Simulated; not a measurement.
Response to strain in Ge2Sb2Te5

Base system: Ge₂Sb₂Te₅ in the Petrov stacking, one of several proposed layer orders, with Ge layers next to the van der Waals gap and Sb layers further inside (space group P-3m1, No. 164; a = 4.2342 Å, c = 17.4364 Å). Axes: x lies along a and z along c of the hexagonal cell.

Strains are applied to the cell and any free atomic positions relax; under biaxial strain the out-of-plane vector relaxes too.

Computed with Kohn–Sham DFT with the PBE-D3(BJ) functional, run with PAW and 420 eV plane waves, no spin-orbit coupling, earlier PAW set.

Notes on the quantities. pressure: mean of the normal stresses, compression positive.

| case | shortest interatomic distance | pressure |
|---|---|---|
| base | 283.2 pm | 0.0 GPa |
| biaxial strain +1.92 %, plane normal [001], relaxed out of plane | ? | -0.9 GPa |
| biaxial strain +3.71 %, plane normal [001], relaxed out of plane | 287.8 pm | -1.7 GPa |
| uniaxial strain ε_yy = +5.78 % | 283.9 pm | ? |
| uniaxial strain ε_zz = −5.91 % | ? | ? |
| uniaxial strain ε_zz = +0.18 % | 283.3 pm | -0.1 GPa |

**Question.** What belongs in the blanks?

**Answer.** 
- biaxial strain +1.92 %, plane normal [001], relaxed out of plane, shortest interatomic distance: 285.6 pm
- uniaxial strain ε_yy = +5.78 %, pressure: -2.5 GPa
- uniaxial strain ε_zz = −5.91 %, shortest interatomic distance: 281.3 pm
- uniaxial strain ε_zz = −5.91 %, pressure: 1.2 GPa

Stability against distortions was not tested. The final runs are not spin-polarised. The D3 term's C6 switches between coordination references near this geometry, which can add small steps to energies.
